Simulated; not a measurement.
Start of a relaxation of Ir-slab on Co-slab (a run towards one local minimum of the spacing) (layers strained to one cell; started ferromagnetic):

```yaml
crystal:
  lattice:
    - [7.33565, 0.00000, 0.00000]
    - [-3.66783, 6.35286, 0.00000]
    - [0.00000, 0.00000, 32.97800]
  atoms:
    - { symbol: Co, position: [0.11111, 0.22222, 0.27291], spin: 1.7 }
    - { symbol: Co, position: [0.11111, 0.55556, 0.27291], spin: 1.7 }
    - { symbol: Co, position: [0.11111, 0.88889, 0.27291], spin: 1.7 }
    - { symbol: Co, position: [0.44444, 0.22222, 0.27291], spin: 1.7 }
    - { symbol: Co, position: [0.44444, 0.55556, 0.27291], spin: 1.7 }
    - { symbol: Co, position: [0.44444, 0.88889, 0.27291], spin: 1.7 }
    - { symbol: Co, position: [0.77778, 0.22222, 0.27291], spin: 1.7 }
    - { symbol: Co, position: [0.77778, 0.55556, 0.27291], spin: 1.7 }
    - { symbol: Co, position: [0.77778, 0.88889, 0.27291], spin: 1.7 }
    - { symbol: Co, position: [0.22222, 0.11111, 0.33340], spin: 1.7 }
    - { symbol: Co, position: [0.22222, 0.44444, 0.33340], spin: 1.7 }
    - { symbol: Co, position: [0.22222, 0.77778, 0.33340], spin: 1.7 }
    - { symbol: Co, position: [0.55556, 0.11111, 0.33340], spin: 1.7 }
    - { symbol: Co, position: [0.55556, 0.44444, 0.33340], spin: 1.7 }
    - { symbol: Co, position: [0.55556, 0.77778, 0.33340], spin: 1.7 }
    - { symbol: Co, position: [0.88889, 0.11111, 0.33340], spin: 1.7 }
    - { symbol: Co, position: [0.88889, 0.44444, 0.33340], spin: 1.7 }
    - { symbol: Co, position: [0.88889, 0.77778, 0.33340], spin: 1.7 }
    - { symbol: Co, position: [0.11111, 0.22222, 0.39390], spin: 1.7 }
    - { symbol: Co, position: [0.11111, 0.55556, 0.39390], spin: 1.7 }
    - { symbol: Co, position: [0.11111, 0.88889, 0.39390], spin: 1.7 }
    - { symbol: Co, position: [0.44444, 0.22222, 0.39390], spin: 1.7 }
    - { symbol: Co, position: [0.44444, 0.55556, 0.39390], spin: 1.7 }
    - { symbol: Co, position: [0.44444, 0.88889, 0.39390], spin: 1.7 }
    - { symbol: Co, position: [0.77778, 0.22222, 0.39390], spin: 1.7 }
    - { symbol: Co, position: [0.77778, 0.55556, 0.39390], spin: 1.7 }
    - { symbol: Co, position: [0.77778, 0.88889, 0.39390], spin: 1.7 }
    - { symbol: Co, position: [0.22222, 0.11111, 0.45439], spin: 1.7 }
    - { symbol: Co, position: [0.22222, 0.44444, 0.45439], spin: 1.7 }
    - { symbol: Co, position: [0.22222, 0.77778, 0.45439], spin: 1.7 }
    - { symbol: Co, position: [0.55556, 0.11111, 0.45439], spin: 1.7 }
    - { symbol: Co, position: [0.55556, 0.44444, 0.45439], spin: 1.7 }
    - { symbol: Co, position: [0.55556, 0.77778, 0.45439], spin: 1.7 }
    - { symbol: Co, position: [0.88889, 0.11111, 0.45439], spin: 1.7 }
    - { symbol: Co, position: [0.88889, 0.44444, 0.45439], spin: 1.7 }
    - { symbol: Co, position: [0.88889, 0.77778, 0.45439], spin: 1.7 }
    - { symbol: Ir, position: [0.23810, 0.04762, 0.52540] }
    - { symbol: Ir, position: [0.38095, 0.47619, 0.52540] }
    - { symbol: Ir, position: [0.52381, 0.90476, 0.52540] }
    - { symbol: Ir, position: [0.66667, 0.33333, 0.52540] }
    - { symbol: Ir, position: [0.80952, 0.76191, 0.52540] }
    - { symbol: Ir, position: [0.95238, 0.19048, 0.52540] }
    - { symbol: Ir, position: [0.09524, 0.61905, 0.52540] }
    - { symbol: Ir, position: [0.42857, 0.28571, 0.59263] }
    - { symbol: Ir, position: [0.57143, 0.71429, 0.59263] }
    - { symbol: Ir, position: [0.71429, 0.14286, 0.59263] }
    - { symbol: Ir, position: [0.85714, 0.57143, 0.59263] }
    - { symbol: Ir, position: [0.00000, 0.00000, 0.59263] }
    - { symbol: Ir, position: [0.14286, 0.42857, 0.59263] }
    - { symbol: Ir, position: [0.28571, 0.85714, 0.59263] }
    - { symbol: Ir, position: [0.47619, 0.09524, 0.65986] }
    - { symbol: Ir, position: [0.61905, 0.52381, 0.65986] }
    - { symbol: Ir, position: [0.76190, 0.95238, 0.65986] }
    - { symbol: Ir, position: [0.90476, 0.38095, 0.65986] }
    - { symbol: Ir, position: [0.04762, 0.80952, 0.65986] }
    - { symbol: Ir, position: [0.19048, 0.23810, 0.65986] }
    - { symbol: Ir, position: [0.33333, 0.66667, 0.65986] }
    - { symbol: Ir, position: [0.23810, 0.04762, 0.72709] }
    - { symbol: Ir, position: [0.38095, 0.47619, 0.72709] }
    - { symbol: Ir, position: [0.52381, 0.90476, 0.72709] }
    - { symbol: Ir, position: [0.66667, 0.33333, 0.72709] }
    - { symbol: Ir, position: [0.80952, 0.76191, 0.72709] }
    - { symbol: Ir, position: [0.95238, 0.19048, 0.72709] }
    - { symbol: Ir, position: [0.09524, 0.61905, 0.72709] }
```

These are PBE+D3(BJ) (plane waves to 420 eV, PAW) values and carry that method's errors. No spin–orbit coupling. Its k-point mesh 5×5×1, Fermi–Dirac width 0.05 eV. A dipole correction is on.

Held fixed: the whole cell; x and y of atoms 51, 52, 53, 54, 55, 56, 57, 58, 59, 60, 61, 62, 63, 64 are held; free forces relaxed under 0.02 eV/Å.

Question: What does it relax into, and how much energy is released?

Answer: The energy falls by 0.973 eV, and the end has space group P3, which the start had and the run cannot lower; the largest move of an atom within the cell is 0.166 Å (Ir61).

```yaml
crystal:
  lattice:
    - [7.33565, 0.00000, 0.00000]
    - [-3.66783, 6.35286, 0.00000]
    - [0.00000, 0.00000, 32.97800]
  atoms:
    - { symbol: Co, position: [0.11051, 0.22231, 0.27500], spin: 1.7 }
    - { symbol: Co, position: [0.11093, 0.55611, 0.27522], spin: 1.7 }
    - { symbol: Co, position: [0.11180, 0.88949, 0.27500], spin: 1.7 }
    - { symbol: Co, position: [0.44487, 0.22235, 0.27513], spin: 1.7 }
    - { symbol: Co, position: [0.44389, 0.55481, 0.27522], spin: 1.7 }
    - { symbol: Co, position: [0.44519, 0.88907, 0.27522], spin: 1.7 }
    - { symbol: Co, position: [0.77765, 0.22252, 0.27513], spin: 1.7 }
    - { symbol: Co, position: [0.77748, 0.55513, 0.27513], spin: 1.7 }
    - { symbol: Co, position: [0.77769, 0.88820, 0.27500], spin: 1.7 }
    - { symbol: Co, position: [0.22264, 0.11276, 0.33447], spin: 1.7 }
    - { symbol: Co, position: [0.22182, 0.44540, 0.33476], spin: 1.7 }
    - { symbol: Co, position: [0.22358, 0.77818, 0.33476], spin: 1.7 }
    - { symbol: Co, position: [0.55508, 0.11077, 0.33485], spin: 1.7 }
    - { symbol: Co, position: [0.55569, 0.44492, 0.33485], spin: 1.7 }
    - { symbol: Co, position: [0.55460, 0.77642, 0.33476], spin: 1.7 }
    - { symbol: Co, position: [0.88724, 0.10987, 0.33447], spin: 1.7 }
    - { symbol: Co, position: [0.88923, 0.44431, 0.33485], spin: 1.7 }
    - { symbol: Co, position: [0.89013, 0.77736, 0.33447], spin: 1.7 }
    - { symbol: Co, position: [0.10804, 0.22419, 0.39563], spin: 1.7 }
    - { symbol: Co, position: [0.11152, 0.55901, 0.39760], spin: 1.7 }
    - { symbol: Co, position: [0.11615, 0.89196, 0.39563], spin: 1.7 }
    - { symbol: Co, position: [0.44571, 0.22308, 0.39707], spin: 1.7 }
    - { symbol: Co, position: [0.44099, 0.55251, 0.39760], spin: 1.7 }
    - { symbol: Co, position: [0.44749, 0.88848, 0.39760], spin: 1.7 }
    - { symbol: Co, position: [0.77692, 0.22263, 0.39707], spin: 1.7 }
    - { symbol: Co, position: [0.77737, 0.55429, 0.39707], spin: 1.7 }
    - { symbol: Co, position: [0.77581, 0.88385, 0.39563], spin: 1.7 }
    - { symbol: Co, position: [0.21989, 0.12372, 0.45413], spin: 1.7 }
    - { symbol: Co, position: [0.20896, 0.44158, 0.45816], spin: 1.7 }
    - { symbol: Co, position: [0.23263, 0.79104, 0.45816], spin: 1.7 }
    - { symbol: Co, position: [0.55345, 0.11348, 0.45833], spin: 1.7 }
    - { symbol: Co, position: [0.56004, 0.44655, 0.45833], spin: 1.7 }
    - { symbol: Co, position: [0.55842, 0.76737, 0.45816], spin: 1.7 }
    - { symbol: Co, position: [0.87628, 0.09617, 0.45413], spin: 1.7 }
    - { symbol: Co, position: [0.88652, 0.43996, 0.45833], spin: 1.7 }
    - { symbol: Co, position: [0.90383, 0.78011, 0.45413], spin: 1.7 }
    - { symbol: Ir, position: [0.23785, 0.04116, 0.52425] }
    - { symbol: Ir, position: [0.38752, 0.47880, 0.52426] }
    - { symbol: Ir, position: [0.52120, 0.90873, 0.52426] }
    - { symbol: Ir, position: [0.66667, 0.33333, 0.52376] }
    - { symbol: Ir, position: [0.80331, 0.76215, 0.52425] }
    - { symbol: Ir, position: [0.95884, 0.19669, 0.52425] }
    - { symbol: Ir, position: [0.09127, 0.61248, 0.52426] }
    - { symbol: Ir, position: [0.42678, 0.28341, 0.59039] }
    - { symbol: Ir, position: [0.56971, 0.71486, 0.59097] }
    - { symbol: Ir, position: [0.71659, 0.14337, 0.59039] }
    - { symbol: Ir, position: [0.85663, 0.57322, 0.59039] }
    - { symbol: Ir, position: [0.00000, 0.00000, 0.58969] }
    - { symbol: Ir, position: [0.14515, 0.43029, 0.59097] }
    - { symbol: Ir, position: [0.28514, 0.85485, 0.59097] }
    - { symbol: Ir, position: [0.47619, 0.09524, 0.65669] }
    - { symbol: Ir, position: [0.61905, 0.52381, 0.65669] }
    - { symbol: Ir, position: [0.76190, 0.95238, 0.65670] }
    - { symbol: Ir, position: [0.90476, 0.38095, 0.65669] }
    - { symbol: Ir, position: [0.04762, 0.80952, 0.65670] }
    - { symbol: Ir, position: [0.19048, 0.23810, 0.65670] }
    - { symbol: Ir, position: [0.33333, 0.66667, 0.65724] }
    - { symbol: Ir, position: [0.23810, 0.04762, 0.72206] }
    - { symbol: Ir, position: [0.38095, 0.47619, 0.72218] }
    - { symbol: Ir, position: [0.52381, 0.90476, 0.72218] }
    - { symbol: Ir, position: [0.66667, 0.33333, 0.72204] }
    - { symbol: Ir, position: [0.80952, 0.76190, 0.72206] }
    - { symbol: Ir, position: [0.95238, 0.19048, 0.72206] }
    - { symbol: Ir, position: [0.09524, 0.61905, 0.72218] }
```
